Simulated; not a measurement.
zinc blende BAs, (111) cell, strained to BP (held in plane at the lattice of BP): strain -5.43 and -5.43 % in plane, +1.31 % along the normal after relaxing.

```yaml
crystal:
  lattice:
    - [3.21621, 0.00000, 0.00000]
    - [-1.60811, 2.78532, 0.00000]
    - [0.00000, 0.00000, 8.43910]
  atoms:
    - { symbol: B, position: [0.00000, 0.00000, 0.00238] }
    - { symbol: As, position: [0.00000, 0.00000, 0.24762] }
    - { symbol: B, position: [0.33333, 0.66667, 0.33571] }
    - { symbol: As, position: [0.33333, 0.66667, 0.58095] }
    - { symbol: B, position: [0.66667, 0.33333, 0.66905] }
    - { symbol: As, position: [0.66667, 0.33333, 0.91429] }
```

Methods: PBE (plane waves to 420 eV, PAW); r2SCAN (plane waves to 500 eV, PAW); PBE with spin-orbit coupling (plane waves to 420 eV, PAW); HSE06 (plane waves to 420 eV, PAW). Geometries and values that name no level are of the first. Values not marked SOC have no spin–orbit coupling; PBE gaps are too small against experiment. Its k-point mesh 12×12×4, Fermi–Dirac width 0.01 eV. HSE06 ran on meshes of its own (9×9×3); its edges and gaps are taken over the mesh and over extra points off it, mostly where PBE has its edges.

All levels ran on one geometry.

| level | mesh | gap (eV) | valence edge over the mean potential (eV) | conduction edge (eV) |
|---|---|---|---|---|
| PBE | 12×12×4 | 0.57 | 5.28 | 5.85 |
| r2SCAN | 12×12×4 | 0.74 | 5.22 | 5.96 |
| HSE06 | 9×9×3 | ? | ? | ? |
| PBE+SOC | 12×12×4 | 0.51 | 5.34 | 5.85 |

Question: Fill in the missing entries.

Answer: 
- HSE06, gap (eV): 1.19
- HSE06, valence edge over the mean potential (eV): 4.91
- HSE06, conduction edge (eV): 6.10
